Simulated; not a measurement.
An input for (SiC)7/(GaN)7 zinc blende (110) superlattice on SiC -3.0% (GaN held in this type, which need not be the stable form):

Input:
```yaml
crystal:
  lattice:
    - [3.00414316, 0.0, 0.0]
    - [0.0, 4.248392443, 0.0]
    - [0.0, 0.0, 22.670083148]
  atoms:
    - { symbol: Si, position: [0.0, -0.012276845, 0.000696905] }
    - { symbol: C, position: [0.5, 0.231054841, 0.002325661] }
    - { symbol: Si, position: [0.5, 0.47968198, 0.069953782] }
    - { symbol: C, position: [0.0, 0.733903874, 0.068855133] }
    - { symbol: Si, position: [0.0, -0.020167153, 0.138370086] }
    - { symbol: C, position: [0.5, 0.234503484, 0.138788581] }
    - { symbol: Si, position: [0.5, 0.479187827, 0.207578386] }
    - { symbol: C, position: [0.0, 0.734179378, 0.207578386] }
    - { symbol: Si, position: [0.0, -0.020167153, 0.276786685] }
    - { symbol: C, position: [0.5, 0.234503484, 0.27636819] }
    - { symbol: Si, position: [0.5, 0.47968198, 0.345202989] }
    - { symbol: C, position: [0.0, 0.733903874, 0.346301638] }
    - { symbol: Si, position: [0.0, -0.012276845, 0.414459866] }
    - { symbol: C, position: [0.5, 0.231054841, 0.41283111] }
    - { symbol: Ga, position: [0.5, 0.495529073, 0.484115691] }
    - { symbol: N, position: [0.0, 0.780501855, 0.483435909] }
    - { symbol: Ga, position: [0.0, 0.007578271, 0.558776137] }
    - { symbol: N, position: [0.5, 0.280860915, 0.559662786] }
    - { symbol: Ga, position: [0.5, 0.507597299, 0.633508123] }
    - { symbol: N, position: [0.0, 0.78052755, 0.633118703] }
    - { symbol: Ga, position: [0.0, 0.007712007, 0.707578386] }
    - { symbol: N, position: [0.5, 0.280330502, 0.707578386] }
    - { symbol: Ga, position: [0.5, 0.507597299, 0.781648649] }
    - { symbol: N, position: [0.0, 0.78052755, 0.782038068] }
    - { symbol: Ga, position: [0.0, 0.007578271, 0.856380635] }
    - { symbol: N, position: [0.5, 0.280860915, 0.855493985] }
    - { symbol: Ga, position: [0.5, 0.495529073, 0.931041081] }
    - { symbol: N, position: [0.0, 0.780501855, 0.931720862] }
basis:
  ecutwfc: 500
  ecutrho_ratio: 4
  xc_grid: 4
kpoints:
  mp_grid: { grid: [8, 6, 1] }
hamiltonian:
  xc: r2scan
  dispersion: none
  pseudopotentials: { kind: paw }
scf:
  n_extra_bands: 16
  occupations: { method: fermi_dirac, width: 0.01 }
  convergence: { dr2_threshold: 0.000000001 }
output:
  eigenstates:
    kpoints:
      - [0, 0, 0]
      - [0, 0, 0.5]
      - [0.5, 0.5, 0]
      - [0.5, 0, 0]
      - [0, 0.5, 0]
    e_range: [-4, 6]
    localisation: true
  eigenvalues: true
```

Level of theory: r2SCAN (plane waves to 500 eV, PAW). Spin–orbit coupling is left out. Its k-point mesh 8×6×1, Fermi–Dirac width 0.01 eV.

**Question.** Write the closing report of this run, without the band table and long remarks, to eight decimals at most.

**Answer.** 
```
SCF converged after 11 iterations
Free energy (F): -35472.435458 eV
Harris-Foulkes:  -35472.435458 eV  (|F-HF|=2.91e-11)
Internal energy: -35472.435458 eV  (E = F + TS)
E sigma→0 (E₀):  -35472.435458 eV
Fermi energy:    11.491658 eV
--- Per-component energies (eV) ---
  E_band       = 157.237633
  E_kinetic    = 2714.461760
  E_local      = -40958.902907  (includes V_loc(G=0)·N_el)
  E_nonlocal   = 3689.445869
  E_hartree    = 19846.489219
  E_xc         = -1573.568192
  E_vxc        = -1851.993673  (∫ρ·V_xc dr)
  E_paw        = -19300.326723  (= ΣΔE_a)
  E_vpaw       = -3223.291294  (= ΣTr[D̂ρ^β])
  E_aug_tail   = -0.000111  (compensation charges beyond the density's cutoff)
  E_vtau       = 94.538991  (kinetic-family band-sum trace: ∫τ·v_τ [+ j·A + Jᵃ·Aᵃ] dr)
  E_ewald      = 115.452516
  E_core_change = -5.486888  (= ΣΔE_core)
  E_smearing   = 0.000000  (= −TS)
  E_closure    = 0.000000  (closes the sum)
  Σ components = -35472.435458   (vs F -35472.435458, Δ=0.00e0)
```

Cost: roughly 2.2 core-minutes.
